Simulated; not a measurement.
Consider MgTe in the wurtzite structure (space group P6_3mc, No. 186; a = 4.608 Å, c = 7.501 Å). Axes: x lies along a and z along c of the hexagonal cell.

Computed with PBE/PAW, without spin-orbit coupling.

Now apply this change: tensor shear ε_xz = +1.68 % (engineering shear γ = 0.0336), atoms relaxed at fixed cell.

Question: Predict the stress tensor and what it implies for the stiffness.

Answer: Stress of the strained cell less that of the base (GPa, compression positive):
```
  -0.02    0.00   -0.36
   0.00    0.00    0.00
  -0.36    0.00    0.01
```

Then −Δσ/γ with γ = 2ε = 0.0336 gives secant stiffness values (nonlinear terms included at this strain): C55 ≈ 11 GPa.

No phonon test of stability was made.
